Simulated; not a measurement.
The reference is AlP in the zinc blende structure (space group F-43m, No. 216; a = 5.479 Å). Axes: x, y, z lie along the cube axes.

All numbers come from r2SCAN (PAW; 500 eV plane waves; scalar-relativistic without spin-orbit coupling).

One thing is altered: the cell is compressed by 5.34 % along x with no lateral relaxation, atoms relaxed at fixed cell.

Problem. Predict the stress tensor and what it implies for the stiffness.

Solution. Stress of the strained cell less that of the base (GPa, compression positive):
```
   7.56    0.00    0.00
   0.00    4.34    0.00
   0.00    0.00    4.34
```

Then −Δσ_ii/ε with ε = -0.0534 gives secant stiffness values (nonlinear terms included at this strain): C11 ≈ 142 GPa, C12 ≈ 81 GPa and C13 ≈ 81 GPa.

As a check, the harmonic strain energy −½ V₀ Δσ:ε is 26 meV/atom; the computed energy rise is 26 meV/atom.

Stability against distortions was not tested.
